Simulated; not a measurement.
Base system: AlAs in the zinc blende structure (space group F-43m, No. 216; a = 5.6747 Å).

One thing is altered: full substitution As → P; the structure is relaxed again.

Levels (PAW): PBEsol (420 eV, scalar-relativistic without spin-orbit coupling); HSE06+SOC (420 eV, with spin-orbit coupling).

The geometry is relaxed with PBEsol.

```
Property                                   Result
----------------------------  -------------------
PBEsol band gap                           1.45 eV
PBEsol valence-band top at Γ  0.00, 0.00, 0.00 eV
```

What does HSE06+SOC give at this geometry for the band gap and valence-band top at Γ?

The band gap rises by 0.80 eV (1.45 eV → 2.25 eV); the valence-band top at Γ (three highest Kramers pairs, from the VBM) becomes 0.00, 0.00, -0.07 eV (PBEsol: 0.00, 0.00, 0.00 eV). The threefold valence maximum splits by Δso ≈ 0.07 eV.

Single points use the geometry relaxed with PBEsol. The hybrid gap comes from the SCF mesh plus the semilocal run's edge points and a few special points and is an upper bound. The spin-orbit shifts are approximate. No phonon test of stability was made.
